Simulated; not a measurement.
## Migration barriers: Cu-vacancy pair in epsilon TaN, neutral cell

Consider Cu-vacancy pair (Cu on one host Ta site, one Ta site vacant) in epsilon TaN, neutral cell. Method: PBE, PAW (plane waves to 420 eV).

Settings: 72 host sites, the relaxed PBE lattice, a 2×2×2 k-point mesh shifted by half a step along c, smearing 0.10 eV, spin-restricted, no image-charge correction. No zero-point or tunnelling terms. Spin-orbit coupling is left out. Forms of the defect that were not tried may lie lower.

Barriers: single points on a 3×3×3 k-point mesh shifted by half a step along c at the bands' geometries.

| Route | Start site over the lowest site run (eV) | Hop (Å) | Forward barrier (eV) | Backward barrier (eV) | Neighbours at the start | Neighbours at the saddle | Saddle order | Forward, on the band's own sampling (eV) |
|---|---|---|---|---|---|---|---|---|
| Cu and the vacancy change places (Cu-vacancy distance between ideal sites 2.92 Å throughout) | 0.00 | 3.44 | 0.88 | 0.88 | 3 N at 2.07 Å | 6 N at 2.50; 6 Ta at 3.01 Å | not checked, on a symmetry element | 0.89 |

Paths come from climbing-image nudged elastic band runs.  A band can be held on a symmetry element, so unchecked saddle points there may be too high.

The whole set of runs took very roughly 4 core-hours.
